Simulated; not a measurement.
**One base run on ZnCu2SnSe4 (I-4, 8 atoms in the cell) and variants with one or two settings moved**

```
CELL_PARAMETERS angstrom
     -2.92892     2.92892     5.82593
      2.92892    -2.92892     5.82593
      2.92892     2.92892    -5.82593
ATOMIC_POSITIONS crystal
  Zn 0.75000 0.25000 0.50000
  Cu 0.25000 0.75000 0.50000
  Cu 0.00000 0.00000 0.00000
  Sn 0.50000 0.50000 0.00000
  Se 0.62975 0.63653 0.52624
  Se 0.36347 0.88971 0.99322
  Se 0.11029 0.10351 0.47376
  Se 0.89649 0.37025 0.00678
```

Base run A: PBE, PAW files, self-consistent single point.

Its settings: kpoints.mp_grid.grid = 4 4 4; hamiltonian.xc = pbe; hamiltonian.pseudopotentials = {kind: paw} (an earlier, softer set of the program's PAW files); scf.occupations.method = cold; scf.occupations.width = 0.136 eV.

The starting cell comes from a database of computed structures (which also holds hypothetical and non-ambient phases and stackings), without a prior relaxation at this level. Its lattice was rescaled by a random factor within 2.5 % of one. Spin polarisation is off. The program's pressure includes its estimate of the finite-basis (Pulay) stress. The run gives no clean gap (levels at the Fermi energy touch, overlap or are partly filled at this smearing), which alone does not show that the compound is a metal.

ΔF is the free energy per atom less that of run A. 

Run A gave: pressure (GPa) -2.17; largest force (eV/Å) 0.072; k-points 14.

Runs:
- B: crystal.symmetry.detect: default → false
- C: scf.occupations.method: cold → tetrahedron; scf.occupations.width: 0.136 eV → default
- D: scf.convergence.dr2_threshold: default (1e-07 eV) → 0.001 eV
- E: scf.occupations.width: 0.136 eV → 0.3 eV
- F: scf.occupations.width: 0.136 eV → 0.2 eV
- G: scf.algorithm: default → direct_min
- H: scf.mixing.algorithm: default (the program chose MSR1) → broyden

Task: What does run E change against A?

Result: The free energy goes up by 4.9 meV/atom, the pressure moves little (-2.17 to -2.26 GPa) and the largest force goes from 0.072 to 0.091 eV/Å.

Task: What does run F change against A?

Result: The free energy goes up by 1.1 meV/atom, the pressure moves little (-2.17 to -2.21 GPa) and the largest force goes from 0.072 to 0.079 eV/Å.

| run | ΔF (meV/atom) | pressure (GPa) | largest force (eV/Å) | k-points |
|---|---|---|---|---|
| A | 0.00 | -2.17 | 0.072 | 14 |
| B | 0.00 | -2.17 | 0.072 | 36 |
| C | -0.30 | -2.16 | 0.068 | 14 |
| D | 0.03 | -2.18 | 0.074 | 14 |
| E | 4.9 | -2.26 | 0.091 | 14 |
| F | 1.15 | -2.21 | 0.079 | 14 |
| G | 0.00 | -2.17 | 0.072 | 14 |
| H | 0.00 | -2.17 | 0.072 | 14 |

Keys are those of the program.
